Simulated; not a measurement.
```
CELL_PARAMETERS angstrom
      3.98901     3.98943     0.00062
     -3.98756     3.98798    -0.00073
      0.00123    -0.00021     8.05976
ATOMIC_POSITIONS crystal
  Sr 0.01751 0.99884 0.99880
  Sr 0.00319 0.99888 0.51414
  Sr 0.51540 0.50341 0.99815
  Sr 0.50603 0.50210 0.51411
  Ti 0.50166 0.99941 0.26540
  Ti 0.51715 0.00348 0.76263
  Zr 0.00095 0.49974 0.25100
  Ti 0.01753 0.50017 0.75102
  O  0.48900 0.04021 0.98839
  O  0.49685 0.96343 0.49407
  O  0.98936 0.46186 0.98808
  O  0.98938 0.53861 0.50598
  O  0.28822 0.72204 0.22475
  O  0.23597 0.75408 0.76288
  O  0.69525 0.28266 0.26374
  O  0.74512 0.24400 0.72739
  O  0.21088 0.20127 0.26427
  O  0.24566 0.25796 0.72651
  O  0.77237 0.79519 0.22491
  O  0.73502 0.74869 0.76496
```

These are PBE (plane waves to 420 eV, PAW) values and carry that method's errors. Spin–orbit coupling is left out; the runs are not spin-polarised; PBE gaps are too small against experiment. Its k-point mesh 4×4×3, Fermi–Dirac width 0.01 eV.

**Question.** Give the composition and order of this alloy cell, and its volume, bond lengths and gap.

**Answer.** A 20-atom cell of Sr(Ti,Zr)O3 started in the perovskite structure, site fractions Ti 0.750, Zr 0.250, short-range order -0.33 among the nearest mixed sites of the first mixed sublattice (0 is random, a negative value favours unlike neighbours), space group P1 at the end. The Sr–Ti and Sr–Zr pairs are neighbouring cations, not chemical bonds; the Zr–O bonds are not listed.
```
Quantity                                                                                                                                                                                                                              Value
---------------------------------------------------------  --------------------------------------------------------------------------------------------------------------------------------------------------------------------------------
volume per atom                                                                                                                                                                                                                    12.82 Å³
O–Sr bonds (within 1.22 times the sum of covalent radii)                                                                                                                                       2.803 Å on average, from 2.549 to 3.115 (44)
Sr–Ti pairs (within 1.22 times the sum of covalent radii)                                                                                                                                      3.455 Å on average, from 3.352 to 3.617 (24)
O–Ti bonds (within 1.22 times the sum of covalent radii)                                                                                                                                       1.998 Å on average, from 1.838 to 2.246 (18)
Sr–Zr pairs (within 1.22 times the sum of covalent radii)                                                                                                                                       3.504 Å on average, from 3.415 to 3.552 (8)
check of the structure type                                not passed: over a tenth of the atoms count other neighbours than the ideal type within 1.2 times their shortest bond (scaled by covalent radii), so no mixing enthalpy is given
PBE gap over the mesh and listed points off it                                                                                                                                                                                      2.55 eV
```
